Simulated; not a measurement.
Checking a run of the unnamed code on CdS (P1, 2 atoms in the cell). The aim is a self-consistent single point with DFT, PBE, plane waves, PAW files.

Cell that was meant: a = 4.1620 Å, b = 4.1620 Å, c = 4.1620 Å, α = 60.00°, β = 60.00°, γ = 60.00°.

Part of the input:

Unnamed-code input:
```yaml
  pseudopotentials: { paw: { folder: ./paw }, kind: paw }
scf:
  occupations: { method: fixed }
  convergence: { dr2_threshold: 1.0e+00 eV }
output:
  forces: true
  eigenvalues: true
```

The program printed (abridged):

```
   [... lines left out ...]
Symmetry: 1 space group operations
Space group: P1 (ITA 1), of the structure as read, at distance tolerance 3.7e-5 Å
k-points: 172 of 343 (time reversal used)
Initial density: superposition of atomic densities (chi_scale 0.1, normalization cell, long waves kept (reshape's long-wave potential 0.00 eV rms))
Initial wavefunctions: pseudopotential atomic-orbital guess
Eigensolver: davidson
Functional: x = pbe(κ = 0.804, μ = 0.2195149727645171), c = pbe(β = 0.06672455060314922)
SCF iter   1: F=—  HF=-9157.968280 eV  |F-HF|=—  |Δ(HF+E_count)|=         —  Δρ=2.82e-2  dr2=3.51e-1  ethr=3.10e-3  ⟨swp⟩=5.3  Hψ=13128  notcnv=0  defer=338
all-band conjugate gradients solve this SCF's bands
preconditioner: auto → none
SCF iter   2: F=-9157.890469 eV  HF=-9157.890626 eV  |F-HF|=1.57e-4  |Δ(HF+E_count)|=   7.77e-2  Δρ=1.17e-2  dr2=3.43e-2  ethr=1.35e-3  ⟨swp⟩=10.5  Hψ=24570  notcnv=0
solved again in the potential of the output density, both published band edges move by more than their bars of 0.0100 and 0.0100 eV — the edges read 6.492 and …
SCF 1 converged in 2 iterations: F = -9157.890469 eV  dr2 = 3.43e-2
Stability not checked: this state was not tested for a lower state beside it, because too few of the mixer's solves of this state at the end of the SCF gave a …
Free energy (F): -9157.890469 eV
Internal energy: -9157.890469 eV  (E = F + TS)
E sigma→0 (E₀):  -9157.890469 eV
Fermi energy:    6.491852 eV
--- Forces (eV/Å), atoms counted from 1 ---
  atom   1  Cd     0.07230172    -0.12075921    -0.09060936
  atom   2  S     -0.07242474     0.12098099     0.09078304
--- Stress (GPa, compression-positive) ---
        1.201839       0.372432       0.493513
        0.372431       1.189830      -0.305373
        0.493512      -0.305372       1.198094
  P = ⅓ Tr σ = 1.1966 GPa (11.966 kbar)
  The stress holds the Pulay correction. Without it, at fixed plane waves, as pw.x and ABINIT print it: P = 1.1685 GPa
```

### Question
Can these results be used? Check the input.

### Answer
The results are close to the sound ones and would serve for rough work. The doubtful point is a convergence threshold that is too loose. A loop that stops early leaves an energy error of second order in the density error, but errors of first order in forces and stress. The run converged in 2 iterations without an error; against the sound input the free energy rises by 1.3 meV/atom, the pressure moves little (1.21 to 1.20 GPa) once the unnamed code has corrected the stress for incomplete SCF convergence (by up to 3.6 GPa in a component here, so an uncorrected stress could be far off), the largest force stays at 0.168 eV/Å and the gap on the mesh goes from 1.502 to 1.473 eV.

An input that runs soundly differs in these lines (not the only fix; some lines may just follow from the change or write a value another way):
```diff
-  convergence: { dr2_threshold: 1.0e+00 eV }
```

With that input, the run converged in 7 iterations: free energy E − TS (on the zero of these files) -9157.8930 eV; top of the valence band (on the code's own zero) 6.50 eV; gap on the k-point mesh 1.50 eV; pressure 1.21 GPa; largest force (vector length) 0.168 eV/Å (DFT, PBE, plane waves, PAW files).

On the sound input: the starting cell comes from a database of computed structures (which also holds hypothetical and non-ambient phases and stackings), without a prior relaxation at this level. Its atoms were displaced at random from the sites of space group no. 216. The unnamed code's pressure includes its estimate of the finite-basis (Pulay) stress. The shifted mesh does not hold Γ, so a gap read on it misses any band edge there.
